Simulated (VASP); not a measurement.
Pt: energy against strain

Pt (fcc, Fm-3m, 15.595 Å³/atom at zero strain, slightly off the energy minimum, hence the linear term below; cube axes along x, y and z) under a strain ε along a cube axis (axis z), the other axes held. PBE in VASP (plane waves, PAW), 480 eV, 20×20×20 Γ-centred mesh, Methfessel-Paxton smearing 0.10 eV; the cell holds one atom, so no ions need relaxing.

Here s stands for strain and y for E less E0.

```
strain (%)  E less E0 (meV/atom)
----------  --------------------
-3.00                          ?
-1.50                       3.97
-1.00                       1.86
-0.50                       0.54
0.00                        0.00
0.50                        0.23
1.00                        1.19
1.50                        2.89
```

The 7 complete rows are fitted with a parabola, y against s. Least squares gives y = 0.002 - 0.3493·s + 1.5233·s². Residuals (row less fit): 0.017, -0.015, -0.017, -0.002, 0.022, 0.014, -0.015; standard error 0.021 (degrees of freedom: 4). Twice the quadratic coefficient over the volume, 2 × 1.5233 meV × 10⁴ × 0.1602 / 15.595 Å³, is the elastic constant C11 = 313 ± 1.9 GPa.

What does the fit predict for y at s = -3.00, and how far is the calculated value from it?

y = 0.002 - 0.3493 × (-3.0) + 1.5233 × (-3.0)² = 14.760 meV/atom. The calculation gives 15.28 meV/atom, 0.520 meV/atom above the prediction (3.4 % of the range of y in the table). The row lies outside the fitted rows, so this is an extrapolation. From the scatter of the fitted rows alone, a prediction at this place has a standard error of 0.079 meV/atom, so the miss is 6.6 times that.

One order more, fitted to all 13 runs of the series, follows each within 0.01, so the miss is the next term of a smooth law. In a metal these values are sensitive to mesh and smearing; energies are taken to zero smearing, stresses follow the free energy. Rows are the converged runs of the series near zero and its far end; series whose fitted rows scatter by over a few per cent of the range, as at a crossing or softening among them, aren't shown in this form. Most that stay on the fit to the last digits aren't either.
